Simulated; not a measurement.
zinc blende CdS, (001) cell, strained to InP (CdS held in this type, which need not be the stable form; held in plane at the lattice of InP): strain +0.59 and +0.59 % in plane, -0.80 % along the normal after relaxing.

```
CELL_PARAMETERS angstrom
      4.21475     0.00000     0.00000
      0.00000     4.21475     0.00000
      0.00000     0.00000     5.87835
ATOMIC_POSITIONS crystal
  Cd 0.00000 0.00000 0.00000
  S  0.50000 0.00000 0.25000
  Cd 0.50000 0.50000 0.50000
  S  0.00000 0.50000 0.75000
```

Methods: PBE (plane waves to 420 eV, PAW); r2SCAN (plane waves to 500 eV, PAW); PBE with spin-orbit coupling (plane waves to 420 eV, PAW); HSE06 (plane waves to 420 eV, PAW); HSE06 with spin-orbit coupling (plane waves to 420 eV, PAW). Geometries and values that name no level are of the first. Values not marked SOC have no spin–orbit coupling; PBE gaps are too small against experiment. Its k-point mesh 7×7×5, Fermi–Dirac width 0.01 eV. HSE06 ran on meshes of its own (5×5×4, 4×4×3); its edges and gaps are taken over the mesh and over extra points off it, mostly where PBE has its edges.

All levels ran on one geometry.

```json
[
 {"level": "PBE", "mesh": "7×7×5", "gap (eV)": "1.01", "valence edge over the mean potential (eV)": "0.90", "conduction edge (eV)": "1.91"},
 {"level": "r2SCAN", "mesh": "7×7×5", "gap (eV)": "1.45", "valence edge over the mean potential (eV)": "0.63", "conduction edge (eV)": "2.08"},
 {"level": "HSE06", "mesh": "5×5×4", "gap (eV)": "2.01", "valence edge over the mean potential (eV)": "0.26", "conduction edge (eV)": "2.27"},
 {"level": "PBE+SOC", "mesh": "7×7×5", "gap (eV)": "1.00", "valence edge over the mean potential (eV)": "0.91", "conduction edge (eV)": "1.91"},
 {"level": "HSE06+SOC", "mesh": "4×4×3", "gap (eV)": "2.00", "valence edge over the mean potential (eV)": "0.28", "conduction edge (eV)": "2.27"}
]
```
